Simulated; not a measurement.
The reference is TlBiS₂ (space group R-3m, No. 166).

```cif
data_Bi3S6Tl3
_chemical_formula_sum 'Tl3 Bi3 S6'
_space_group_name_H-M_alt 'R-3m :H'
_space_group_IT_number 166
_space_group_name_Hall '-R 3 2"'
_cell_length_a 4.15718
_cell_length_b 4.15718
_cell_length_c 22.33420
_cell_angle_alpha 90.000
_cell_angle_beta 90.000
_cell_angle_gamma 120.000
loop_
_atom_site_label
_atom_site_type_symbol
_atom_site_symmetry_multiplicity
_atom_site_Wyckoff_symbol
_atom_site_fract_x
_atom_site_fract_y
_atom_site_fract_z
_atom_site_occupancy
Tl1 Tl 3 b 0.00000 0.00000 0.50000 1
Bi1 Bi 3 a 0.00000 0.00000 0.00000 1
S1 S 6 c 0.00000 0.00000 0.26316 1
```
(The calculation used a cell of 4 atoms; values per cell refer to that cell.)

Level of theory: PBE (plane waves to 420 eV, PAW, no SOC).

For the base:

The pressure is 0.00 GPa.

Perturbation: every lattice vector is stretched by 0.60 %; the atoms relax in the strained cell.

Problem. Predict the new pressure.

Solution. The pressure (mean of the normal stresses, compression positive) goes from zero to -0.70 GPa.

Problem. What does the calculation give for the mean gap deformation potential ΔEg/Δln V after the change?

Solution. The mean gap deformation potential ΔEg/Δln V amounts to +2.8 eV.

Problem. Estimate the effect on the largest internal atomic displacement.

Solution. The largest internal atomic displacement amounts to 0.013 Å.

With Bi and Tl present, leaving out spin-orbit coupling can change the band edges. Stability against distortions was not tested.

The program is a code for electronic structure.
